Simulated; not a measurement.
Take BaHfO3 in the cubic perovskite structure (space group Pm-3m, No. 221; a = 4.158 Å) as the base.

Now apply this change: a negative pressure, −1 GPa.

Levels (PAW): PBEsol (420 eV, without spin-orbit coupling); HSE06 (420 eV, no spin-orbit coupling).

The geometry is relaxed with PBEsol.

| Quantity | Value |
|---|---|
| PBEsol lowest conduction level above the VBM at special points | Γ 3.57 eV; X 4.05 eV; R 6.09 eV |

Q: Predict the lowest conduction level above the VBM at special points from HSE06.

A: The lowest conduction level above the VBM at special points goes from Γ 3.57 eV; X 4.05 eV; R 6.09 eV to Γ 5.20 eV; X 5.74 eV; R 7.72 eV.

Single points use the geometry relaxed with PBEsol. HSE06 was sampled on its mesh, a few special points and the semilocal edge points, so its gap is an upper bound. The levels and masses belong to the bands next to the band gap. Load acts through the strain it causes; cell and atoms are relaxed under it. No phonon test of stability was made. The base started in P4mm and relaxed to Pm-3m at this level.
